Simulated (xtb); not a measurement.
xtb 6.7.1, GFN2-xTB: C[Si](C)(O[SiH2]Cl)O[SiH](Cl)Cl, 19 atoms. The geometry is a generated start, not checked to be a minimum at this level.

```
Property                  Result
-----------------  -------------
run flags                 --grad
method                  GFN2-xTB
--acc                1 (default)
--etemp (K)        300 (default)
basis functions               85
valence electrons             62
```

```xyz
19

Si    -2.1571     1.9248     0.2869
Cl    -3.4993     1.5786    -1.1555
O     -1.1073     0.6982     0.3095
Si    -0.1084    -0.5370    -0.0371
C     -0.6240    -1.3917    -1.6422
C      0.0217    -1.6236     1.5061
O      1.3516     0.1427    -0.3400
Si     2.7585     0.8882    -0.1722
Cl     2.4497     2.8145     0.2685
Cl     3.7811    -0.0067     1.2983
H     -1.4262     3.1462    -0.0144
H     -2.8164     1.8769     1.5844
H      0.0459    -2.2054    -1.8945
H     -0.6288    -0.6912    -2.4741
H     -1.6258    -1.8008    -1.5582
H      0.2339    -1.0267     2.3886
H     -0.8984    -2.1683     1.6907
H      0.8213    -2.3507     1.4014
H      3.4280     0.7321    -1.4462
```

One run each on 1 thread. Values of broydamp tried: 0.02, 0.05, 0.1, 0.2, 0.4 (default), 0.6, 0.8, 1.

Question: How does the count of SCC iterations change with broydamp, and where is it least?

Answer: Fewest SCC iterations, within one of each other: 0.4 (default) with 17, 0.6 with 18, 0.8 with 17, 1 with 18. The count rises to 30 at 0.02. All converge to one solution.

```json
[
 {"broydamp": "0.02", "SCC iterations": "30", "end": "same solution"},
 {"broydamp": "0.05", "SCC iterations": "25", "end": "same solution"},
 {"broydamp": "0.1", "SCC iterations": "24", "end": "same solution"},
 {"broydamp": "0.2", "SCC iterations": "19", "end": "same solution"},
 {"broydamp": "0.4 (default)", "SCC iterations": "17", "end": "same solution"},
 {"broydamp": "0.6", "SCC iterations": "18", "end": "same solution"},
 {"broydamp": "0.8", "SCC iterations": "17", "end": "same solution"},
 {"broydamp": "1", "SCC iterations": "18", "end": "same solution"}
]
```
